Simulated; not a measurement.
wurtzite CdS, (0001) cell, strained to CdS +2.0% (held in plane at the lattice of CdS strained by +2 %): strain +2.00 and +2.00 % in plane, -1.73 % along the normal after relaxing.

```
CELL_PARAMETERS angstrom
      4.28022     0.00000     0.00000
     -2.14011     3.70678     0.00000
      0.00000     0.00000     6.71062
ATOMIC_POSITIONS crystal
  Cd 0.33333 0.66667 0.99571
  S  0.33333 0.66667 0.38029
  Cd 0.66667 0.33333 0.49571
  S  0.66667 0.33333 0.88029
```

Values marked by level come from PBE (plane waves to 420 eV, PAW); r2SCAN (plane waves to 500 eV, PAW); PBE with spin-orbit coupling (plane waves to 420 eV, PAW); HSE06 (plane waves to 420 eV, PAW); HSE06 with spin-orbit coupling (plane waves to 420 eV, PAW). Geometries and values that name no level are of the first. Values not marked SOC have no spin–orbit coupling; PBE gaps are too small against experiment. Its k-point mesh 9×9×5, Fermi–Dirac width 0.01 eV. HSE06 ran on meshes of its own (6×6×3); its edges and gaps are taken over the mesh and over extra points off it, mostly where PBE has its edges.

All levels ran on one geometry.

| level | mesh | gap (eV) | valence edge over the mean potential (eV) | conduction edge (eV) |
|---|---|---|---|---|
| PBE | 9×9×5 | 1.04 | 0.74 | 1.79 |
| r2SCAN | 9×9×5 | 1.50 | 0.48 | 1.98 |
| HSE06 | 6×6×3 | … | … | … |
| PBE+SOC | 9×9×5 | 1.03 | 0.75 | 1.79 |
| HSE06+SOC | 6×6×3 | … | … | … |

Problem. What belongs in the gaps?

Solution. 
- HSE06, gap (eV): 2.05
- HSE06, valence edge over the mean potential (eV): 0.11
- HSE06, conduction edge (eV): 2.15
- HSE06+SOC, gap (eV): 2.03
- HSE06+SOC, valence edge over the mean potential (eV): 0.12
- HSE06+SOC, conduction edge (eV): 2.15
